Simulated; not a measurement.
**ZrO2, alloy series**

The parent structure is ZrO2 (space group P4_2/nmc, No. 137; a = 3.584 Å, c = 5.177 Å).

The other end (x = 1) is HfO2 (space group P4_2/nmc, No. 137): 10.96 Å³/atom, gap 4.57 eV; this end may not be an ambient phase.

Hf replaces a fraction x of Zr; each row is one arrangement (x, atoms in the cell, starting space group or random), fully relaxed.

Level of theory: PBEsol, PAW, cutoff 420 eV, no spin-orbit coupling.

Notes on the quantities. gap character: in this cell's own zone, which can be folded.

| change | volume per atom | gap character |
|---|---|---|
| base | 11.09 Å³ | – |
| x(Hf) = 0.25, 12 atoms, Pmm2 | 11.05 Å³ | indirect, k = (0.222, 0.400, 0) in the run's primitive reciprocal basis → Γ |
| x(Hf) = 0.25, 12 atoms, Amm2 | 11.05 Å³ | indirect, k = (0.222, 0.167, -0.167) in the run's primitive reciprocal basis → Γ |
| x(Hf) = 0.25, 12 atoms, I-42m | 11.05 Å³ | indirect, S₀–Γ (33 % along) → Γ |
| x(Hf) = 0.5, 12 atoms, P2_1/m (arrangement B) | 11.02 Å³ | indirect, C₂ → Γ |
| x(Hf) = 0.5, 12 atoms, Pmmn | 11.02 Å³ | direct at Γ |
| x(Hf) = 0.5, 12 atoms, P2_1/m (arrangement A) | 11.02 Å³ | indirect, A → Γ |
| x(Hf) = 0.75, 12 atoms, P-42m | 10.99 Å³ | indirect, Z → Γ |
| x(Hf) = 0.75, 12 atoms, Pmm2 | 10.99 Å³ | … |
| x(Hf) = 0.75, 12 atoms, I-42m | 10.99 Å³ | direct at Γ |

Problem. What belongs in the blanks?

Solution. 
- x(Hf) = 0.75, 12 atoms, Pmm2, gap character: indirect, U → Γ

Each cell is one ordered arrangement of few atoms, which overstates ordering effects compared with a random alloy. With Hf present, leaving out spin-orbit coupling can change the band edges. No phonon test of stability was made. This is not the structure that ZrO2 has at room temperature and ambient pressure. This is not the structure that HfO2 has at room temperature and ambient pressure. Labels are those of the standard path for the cell's own space group.
